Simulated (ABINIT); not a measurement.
Input and output of a self-consistent single point for CsCl (Pm-3m, 2 atoms in the cell) (ABINIT).

Method: PBE, spin-orbit coupling, PAW (JTH v2.0 PBE PAW) (plane waves; ABINIT).

```
CELL_PARAMETERS angstrom
      4.11594     0.00000     0.00000
      0.00000     4.11594     0.00000
      0.00000     0.00000     4.11594
ATOMIC_POSITIONS crystal
  Cs 0.00000 0.00000 0.00000
  Cl 0.50000 0.50000 0.50000
```

Reference input (self-consistent single point, DFT, PBE, plane waves, PAW (JTH v2.0 PBE PAW)): pseudos = [Cs.GGA_PBE-JTH.xml, Cl.GGA_PBE-JTH.xml]; ecut = 52 Ry; pawecutdg = 104 Ry; pawxcdev = 0; ixc = 11; occopt = 3; tsmear = 0.00036749 Ha; ngkpt = 4 4 4; nshiftk = 1; shiftk = 0 0 0; potentials = JTH v2.0 PBE PAW; nband = 13. This run's input differs from it in these lines:

```diff
@@ -19,6 +19,8 @@
 ixc 11
+nspinor 2
+nspden 1
 occopt 3
 tsmear 0.00036749
-nband 13
-kptopt 1
+nband 28
+kptopt 4
 ngkpt 4 4 4
```

Log, with long lists cut:

```
--- !BeginCycle
solver: {iscf: 17, nstep: 100, nline: 4, wfoptalg: 10, }
tolerances: {tolvrs: 1.00E-10, }
...

     iter   Etot(hartree)      deltaE(h)  residm     nres2
 ETOT  1  -35.710296935780    -3.571E+01 3.544E-02 2.285E+00
 ETOT  2  -35.731671316871    -2.137E-02 4.870E-03 3.985E-01
 ETOT  3  -35.730957654812     7.137E-04 1.781E-03 1.573E-01
 ETOT  4  -35.730610392914     3.473E-04 9.241E-04 9.036E-03
 ETOT  5  -35.730652948972    -4.256E-05 7.422E-05 2.546E-04
   [... 2 lines left out ...]
 ETOT  8  -35.730655299736    -1.056E-08 2.284E-05 1.014E-07
 ETOT  9  -35.730655300154    -4.180E-10 7.532E-06 2.625E-09
 ETOT 10  -35.730655300162    -8.271E-12 1.174E-05 1.056E-10
 ETOT 11  -35.730655300167    -5.272E-12 3.936E-06 3.953E-11
 At SCF step   11       nres2   =  3.95E-11 < tolvrs=  1.00E-10 =>converged.

 Cartesian components of stress tensor (hartree/bohr^3)
  sigma(1 1)= -3.57714054E-05  sigma(3 2)=  0.00000000E+00
  sigma(2 2)= -3.57714054E-05  sigma(3 1)=  0.00000000E+00
  sigma(3 3)= -3.57714054E-05  sigma(2 1)=  0.00000000E+00

 ----iterations are completed or convergence reached----

 reduced coordinates (array xred) for    2 atoms
       0.000000000000      0.000000000000      0.000000000000
       0.500000000000      0.500000000000      0.500000000000
 cartesian forces (eV/Angstrom) at end:
    1     -0.00000000000000    -0.00000000000000    -0.00000000000000
    2     -0.00000000000000    -0.00000000000000    -0.00000000000000
 frms,max,avg= 0.0000000E+00 0.0000000E+00   0.000E+00  0.000E+00  0.000E+00 e/A
   [... lines left out ...]
 Fermi (or HOMO) energy (eV) =   4.23802   Average Vxc (eV)=  -8.44334
   [... lines left out ...]
'-kT*entropy'       :  2.50876363294884E-16
total_energy        : -3.57306564139394E+01
total_energy_eV     : -9.72280607249475E+02
...

-Cartesian components of stress tensor (GPa)         [Pressure=  1.0524E+00 GPa]
- sigma(1 1)= -1.05243091E+00  sigma(3 2)=  0.00000000E+00
- sigma(2 2)= -1.05243091E+00  sigma(3 1)=  0.00000000E+00
- sigma(3 3)= -1.05243091E+00  sigma(2 1)=  0.00000000E+00

 Calculation completed.
```

The run converged in 11 iterations. Against the reference run the pressure moves little (1.06 to 1.05 GPa) and the gap on the mesh goes from 5.282 to 5.214 eV.

The starting cell comes from a database of computed structures (which also holds hypothetical and non-ambient phases and stackings), without a prior relaxation at this level. Its lattice was rescaled by a random factor within 2.5 % of one.

Cost on one core of a shared machine: roughly 40 s.
